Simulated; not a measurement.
Worked example: relaxation of cell and atoms of MoSeS (Amm2, 6 atoms in the cell).

Computed with PBEsol, PAW files made with PBE (plane waves).

```yaml
crystal:
  lattice:
    - [19.39874, 0.00000, 0.00000]
    - [0.00000, 1.62448, 2.81398]
    - [0.00000, -1.62448, 2.81398]
  atoms:
    - { symbol: Mo, position: [0.00000, 0.55593, 0.55593] }
    - { symbol: Mo, position: [0.50000, 0.33295, 0.33295] }
    - { symbol: Se, position: [0.58657, 0.66625, 0.66625] }
    - { symbol: Se, position: [0.41343, 0.66625, 0.66625] }
    - { symbol: S, position: [0.07890, 0.22260, 0.22260] }
    - { symbol: S, position: [0.92110, 0.22260, 0.22260] }
```

Reference input (self-consistent single point, DFT, PBEsol, plane waves, PAW files made with PBE): kpoints.mp_grid.grid = 1 7 7; hamiltonian.xc = pbesol; hamiltonian.pseudopotentials = {kind: paw} (the program's default PAW files); scf.occupations.method = fixed. This run's input differs from it in these lines:

```diff
@@ -24,2 +24,4 @@
     method: fixed
+relax:
+  cell: {}
 output:
```

The program printed (abridged):

```
   [... SCF lines of the steps left out ...]
relax step   1: F+E_penalty+E_count = -22418.11157523 eV  Δ(F+E_penalty+E_count) = +0.000e0 eV  max|allowed force component| = 1.603e-1 eV/Å  Δτ_max = 0.0000 Å  P = -2.035 GPa  Ω = 177.354 Å³  (11 SCF iters, dr2 threshold 1.00e-7 eV, accepted)
relax step   2: F+E_penalty+E_count = -22418.07416478 eV  Δ(F+E_penalty+E_count) = +3.741e-2 eV  max|allowed force component| = 3.437e-1 eV/Å  Δτ_max = 0.0460 Å  P = +1.629 GPa  Ω = 165.538 Å³  energy of the carried Pulay correction = +1.216e-3 eV  [...]
   [... lines left out ...]
relax step  27: F+E_penalty+E_count = -22418.20378412 eV  Δ(F+E_penalty+E_count) = -2.537e-5 eV  max|allowed force component| = 2.926e-4 eV/Å  Δτ_max = 0.0038 Å  P = +0.002 GPa  Ω = 116.782 Å³  energy of the carried Pulay correction = +7.272e-3 eV  [...]
relax step  28: F+E_penalty+E_count = -22418.20086546 eV  Δ(F+E_penalty+E_count) = +2.919e-3 eV  max|allowed force component| = 1.102e-3 eV/Å  Δτ_max = 0.0000 Å  P = -0.005 GPa  Ω = 116.782 Å³  stress off target by 1.08e-2 GPa  SCF on the basis [...]
basis re-selected at this cell: Δ(F+E_penalty+E_count) = +2.919e-3 eV, ΔP = -0.007 GPa vs the last step
the relaxation is at rest under the 4 symmetry operations that the run kept from its start: a minimum is not shown …
Free energy (F): -22418.200865 eV
Internal energy: -22418.200865 eV  (E = F + TS)
E sigma→0 (E₀):  -22418.200865 eV
Fermi energy:    10.838278 eV
--- Forces (eV/Å), atoms counted from 1 ---
  atom   1  Mo     0.00000000    -0.00000000    -0.00020755
  atom   2  Mo     0.00000000    -0.00000000     0.00028970
   [... lines left out ...]
  cell:  # Å, volume = 116.7820 Å³
   [... lines left out ...]
    - { symbol: Se, position: [0.6284411613979376, 0.6106985482140438, 0.6106985482140438] }
    - { symbol: Se, position: [0.3715588386020622, 0.6106985482140438, 0.6106985482140438] }
    - { symbol: S, position: [0.11702132344469668, 0.27816153644902714, 0.27816153644902714] }
    - { symbol: S, position: [0.882978676555303, 0.27816153644902714, 0.27816153644902714] }
```

The run converged. 

Summary of the result:
| Item | Result |
|---|---|
| Free energy E − TS (on the zero of these files) | -22418.2009 eV |
| Top of the valence band (on the code's own zero) | 10.84 eV |
| Gap on the k-point mesh | 1.14 eV |
| Pressure | 0.00 GPa |
| Largest force (vector length) | 0.001 eV/Å |
| Final cell | a = 13.1510 Å, b = 3.2022 Å, c = 3.2022 Å, α = 60.00°, β = 90.00°, γ = 90.00° |
| Final volume per atom | 19.46 Å³ |
| Relaxation steps | 28 |

The starting cell comes from a database of computed structures (which also holds hypothetical and non-ambient phases and stackings), without a prior relaxation at this level. The crystal is a stack of alternating MoS₂ and MoSe₂ layers, and PBEsol was run without a dispersion correction, so the layer spacing, and with it a and the volume, is less reliable than the in-plane cell. The relaxation keeps the symmetry of its start, so its end need not be a minimum. The program's pressure includes its estimate of the finite-basis (Pulay) stress.

Cost on one core of a shared machine: roughly 2 min.

Keys are those of the program.
